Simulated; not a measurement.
# GeO2: response to strain

The parent structure is GeO$_{2}$ in the rutile structure (space group P4_2/mnm, No. 136; a = 4.411 Å, c = 2.870 Å). Axes: x, y, z lie along a, b, c of the conventional cell.

Strains are applied to the cell and any free atomic positions relax; under biaxial strain the out-of-plane vector relaxes too.

Level of theory: r2SCAN, scalar-relativistic without spin-orbit coupling.

Candidates:
(a) uniaxial strain ε_yy = −0.91 %
(b) biaxial strain −0.37 %, plane normal [001], relaxed out of plane
(c) tensor shear ε_xy = −0.96 %
(d) uniaxial strain ε_xx = +2.49 %

Before the change:

| Quantity | Value |
|---|---|
| Band gap | 2.51 eV |

**Question.** Order them by band gap, lowest first.

**Answer.** (d) uniaxial strain ε_xx = +2.49 % (2.27 eV), (c) tensor shear ε_xy = −0.96 % (2.51 eV), (b) biaxial strain −0.37 %, plane normal [001], relaxed out of plane (2.55 eV), (a) uniaxial strain ε_yy = −0.91 % (2.62 eV)

Stability against distortions was not tested.
